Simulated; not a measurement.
A computed series for V3O5: pressure series

Consider V$_{3}$O$_{5}$ (space group C2/c, No. 15; ferromagnetic).

```cif
data_O20V12
_chemical_formula_sum 'V12 O20'
_space_group_name_H-M_alt 'C2/c'
_space_group_IT_number 15
_space_group_name_Hall '-C 2yc'
_cell_length_a 9.96144
_cell_length_b 4.90691
_cell_length_c 7.01966
_cell_angle_alpha 90.000
_cell_angle_beta 112.264
_cell_angle_gamma 90.000
loop_
_atom_site_label
_atom_site_type_symbol
_atom_site_symmetry_multiplicity
_atom_site_Wyckoff_symbol
_atom_site_fract_x
_atom_site_fract_y
_atom_site_fract_z
_atom_site_occupancy
V1 V 8 f 0.12759 0.00626 0.21793 1
V2 V 4 b 0.00000 0.50000 0.00000 1
O1 O 4 e 0.00000 0.69256 0.25000 1
O2 O 8 f 0.19281 0.34912 0.16192 1
O3 O 8 f 0.08261 0.15763 0.44477 1
```
(The calculation used a cell of 16 atoms; values per cell refer to that cell.)

Cell and atoms are relaxed at each pressure.

The values are results of PBEsol, scalar-relativistic without spin-orbit coupling, not measurements.

```csv
pressure (GPa),volume per atom (Å³/atom)
0,9.923
0.3,9.909
0.7,9.889
1.5,?
3,9.767
5,9.670
```

Problem. Fit the third-order Birch–Murnaghan form P(V) = (3B₀/2)[(V₀/V)^(7/3) − (V₀/V)^(5/3)]·[1 + (3/4)(B₀′ − 4)((V₀/V)^(2/3) − 1)] (squares taken in P) to the rows shown and predict the withheld row.

Solution. Least squares on the printed values gives V₀ = 9.925 Å³/atom, B₀ = 183 GPa, B₀′ = 3.8; this predicts 9.845 Å³/atom, and the run gives 9.847 Å³/atom, 0.002 higher.

The magnetic state is the one reached from the starting moments; the real material's order can differ, and small cells can't hold many antiferromagnetic ones. Load acts through the strain it causes; cell and atoms are relaxed under it. No phonon test of stability was made. Competing high-pressure phases were not computed. No Hubbard U is applied, and correlation can decide whether such a compound is a metal. The base started in P-1 and relaxed to C2/c at this level.
